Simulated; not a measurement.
Data:

```yaml
crystal:
  lattice:
    - [3.35891, 0.00000, 0.00000]
    - [-1.67945, 2.90890, 0.00000]
    - [0.00000, 0.00000, 3.40688]
  atoms:
    - { symbol: Hf, position: [0.00000, 0.00000, 0.00000] }
    - { symbol: S, position: [0.66667, 0.33333, 0.50000] }
```

The numbers are results of PBEsol with spin-orbit coupling, rigid bands (plane waves, PAW), not measurements. Condition of this run: spin-orbit coupling switched on. How the cell was made: cell and atoms relaxed with PBEsol.

Q: Is this a good metal at this level?

A: No. No gap is resolved, and few carriers conduct, as in a semimetal or a zero-gap semiconductor. N(E_F) = 0.075 states/eV a cell at 300 K and the Drude plasma energy along the best axis is 0.87 eV, against 9 to 13 eV for Cu, Ag and Al at such levels.

Computed structure, not matched to a measured one here, so possibly hypothetical: HfS (P-6m2).
